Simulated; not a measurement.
```yaml
crystal:
  lattice:
    - [4.21436, 0.00000, 0.00000]
    - [-2.10718, 3.64974, 0.00000]
    - [0.00000, 0.00000, 32.01919]
  atoms:
    - { symbol: In, position: [0.00000, 0.00000, 0.00007] }
    - { symbol: P, position: [0.00000, 0.00000, 0.08057] }
    - { symbol: In, position: [0.33333, 0.66667, 0.10747] }
    - { symbol: P, position: [0.33333, 0.66667, 0.18811] }
    - { symbol: In, position: [0.66667, 0.33333, 0.21497] }
    - { symbol: P, position: [0.66667, 0.33333, 0.29561] }
    - { symbol: In, position: [0.00000, 0.00000, 0.32245] }
    - { symbol: P, position: [0.00000, 0.00000, 0.40315] }
    - { symbol: In, position: [0.33333, 0.66667, 0.42997] }
    - { symbol: As, position: [0.33333, 0.66667, 0.51339] }
    - { symbol: In, position: [0.66667, 0.33333, 0.54402] }
    - { symbol: As, position: [0.66667, 0.33333, 0.62731] }
    - { symbol: In, position: [0.00000, 0.00000, 0.65804] }
    - { symbol: As, position: [0.00000, 0.00000, 0.74132] }
    - { symbol: In, position: [0.33333, 0.66667, 0.77211] }
    - { symbol: As, position: [0.33333, 0.66667, 0.85534] }
    - { symbol: In, position: [0.66667, 0.33333, 0.88613] }
    - { symbol: As, position: [0.66667, 0.33333, 0.96930] }
```

All values below come from PBE (plane waves to 420 eV, PAW). No spin–orbit coupling; PBE gaps are too small against experiment. Its k-point mesh 9×9×1, Fermi–Dirac width 0.01 eV.

Task: This cell holds two materials in layers. Name them, and give its gap.

Result: A (111) superlattice of 4 double layers of InP and 5 of InAs (both in the zinc blende type), in-plane lattice that of InP; the cell holds In9P4As5.
| Quantity | Result |
|---|---|
| strain of bulk InAs held on this lattice, in plane and along the normal | -3.66 %, then +2.19 % |
| PBE gap of the superlattice over the mesh and listed points off it | under 0.05 eV |
